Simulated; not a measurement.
Cost and result by functional for the surface energy of the (10-10) surface of hexagonal La2O3 in its 1x1 cell (cut with top plane La + O, bottom plane La + O), outermost plane spacing 1.14 Å in the ideal cut, in the program (plane waves, PAW). Single points on the PBE structure, on one kind of machine; costs are rough ratios of the slab run's core time (references not counted) to the cheapest single point. r2SCAN's cost holds its higher cutoff (500 against 420 eV). Differences are taken against HSE06 for comparison alone: no measured value is at hand, so the table doesn't rank accuracy. HSE06 ran on a coarser k-mesh, which lowers its cost and carries part of its shift.

Model: 20-atom slab, La8O12, 12.5 Å thick at the start, 7x4x1 mesh, Fermi-Dirac 0.025 eV, dipole correction, all atoms relaxed; held to the start's symmetry, so lower structures may exist; no spin, no spin-orbit, no U. These notes are the PBE run's.

```tsv
functional	relative cost	surface energy (J/m²)	less HSE06 (J/m²)
LDA	1	1.63	0.19
RPBE	1	1.09	-0.35
PBEsol	1	1.45	0.01
r2SCAN	2	1.54	0.10
HSE06	10	1.44	0.00
PBE (the relaxed run's value)	–	1.30	-0.14
```

The values span 0.54 J/m², while the single points' costs differ by a factor of roughly 10. Differences are of unrounded values.

The program is an electronic-structure code.
